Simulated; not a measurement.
Consider a (110) superlattice of 7 layers of CdSe and 7 of HgTe (both in the zinc blende type), in-plane lattice that of CdSe; the cell holds Cd7Se7Hg7Te7 (CdSe held in this type, which need not be the stable form).

Method: PBE (plane waves to 420 eV, PAW). Scalar-relativistic, without spin–orbit coupling; with elements this heavy it can move edges by tenths of an eV. Its k-point mesh 7×5×1, Fermi–Dirac width 0.01 eV.

### Question
Predict its period and gap.

### Answer
| Item | Result |
|---|---|
| period | 32.90 Å |
| in-plane lattice vector | 4.382 Å |
| PBE gap of the superlattice over the mesh and listed points off it | 0.10 eV |
